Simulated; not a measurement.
**O on monolayer 1H MoS2, one in a 3x3 cell, started at the site 'top S'**

All values below come from r2SCAN, at the PBE geometry and the start's symmetry (plane waves to 500 eV, PAW).

Model: 28-atom slab, 2x2x1 mesh, Fermi-Dirac 0.01 eV, dipole correction, single point; on the structure that PBE left under its start's symmetry; spin-polarised, no spin-orbit, no U, no dispersion correction. The starting moment vanished. The program's check for a lower electronic state was not made. At the end it is bonded to S. In PBE it is, or lies within 0.03 eV of, the lowest of the starts that converged; the order may differ at this level.

* **adsorption energy against ½ O2(g) at the same level**: -0.50 eV
* **change of the step from the bottom to the top vacuum level, against the clean slab**: 0.50 eV
* **height of the binding atom over the mean of the host atoms within 0.3 Å of the top one**: 2.649 bohr
* **magnetic moment of the cell**: 0.00 μB
* **nearest host atoms of the binding atom**: S at 1.49 Å, S at 3.48 Å, S at 3.48 Å
* **cost**: very roughly 5 core-minutes

A negative adsorption energy means that the adsorbate is more stable on the surface than in its reference.
